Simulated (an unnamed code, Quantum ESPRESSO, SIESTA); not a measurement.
## One structure in several programs: InN (P1, 2 atoms in the cell)

Self-consistent single point, at a second geometry (atoms moved at random). First geometry:

```yaml
crystal:
  lattice:
    - [0.00000, 2.44413, 2.44413]
    - [2.44413, 0.00000, 2.44413]
    - [2.44413, 2.44413, 0.00000]
  atoms:
    - { symbol: In, position: [0.00000, 0.00000, 0.00000] }
    - { symbol: N, position: [0.25000, 0.25000, 0.25000] }
```

Second geometry:
```
CELL_PARAMETERS angstrom
      0.00000     2.44413     2.44413
      2.44413     0.00000     2.44413
      2.44413     2.44413     0.00000
ATOMIC_POSITIONS crystal
  In 0.00698 0.01091 0.99793
  N  0.24302 0.23909 0.25207
```

Shared settings, as the unnamed code writes them: kpoints.mp_grid.grid = 15 15 15; scf.occupations.method = fermi_dirac; scf.occupations.width = 0.1 eV. Potentials and cutoffs stand in the table.

| code | model | ΔF from the first geometry (meV/atom) | pressure (GPa) | largest force (eV/Å) | cutoff |
|---|---|---|---|---|---|
| unnamed code | PBE, default PAW files | 31.9 | 15.22 | 1.339 | default |
| Quantum ESPRESSO | PBE, GBRV 1.5 ultrasoft (PBE) pseudopotentials | 31.2 | 13.85 | 1.309 | 40 Ry |
| SIESTA | GGA PBE, numerical atomic orbitals DZP, PseudoDojo PBE standard norm-conserving potentials (rewritten from UPF to PSML) | 33.7 | 18.61 | 1.425 | grid 300 Ry |

No clean gap comes from the unnamed code, Quantum ESPRESSO and SIESTA: levels at the Fermi energy touch, overlap or are partly filled at this smearing.

The spread over the programs that give each value: ΔF from the first geometry within 2.5 meV/atom; pressure within 4.76 GPa; largest force within 0.116 eV/Å.

SIESTA uses small atom-centred bases, whose incompleteness enters pressures, forces and empty levels differently from a plane-wave cutoff. The unnamed code's pressure is given at a fixed set of plane waves, as the other plane-wave codes print theirs; with its correction for the finite basis it is 15.62 GPa (the shift of 0.40 GPa shows how far the cutoff is from converged). In the pressure, SIESTA (by 4.07) lies more than 1 GPa from the median of the plane-wave programs. In the force vectors, SIESTA (by 0.101) lies more than 0.08 eV/Å from the median of the plane-wave programs.

The starting cell comes from a database of computed structures (which also holds hypothetical and non-ambient phases and stackings), without a prior relaxation at this level. Its lattice was rescaled by a random factor within 2.5 % of one. For this run, on top of that: atoms moved at random.

Keys are those of the unnamed code.
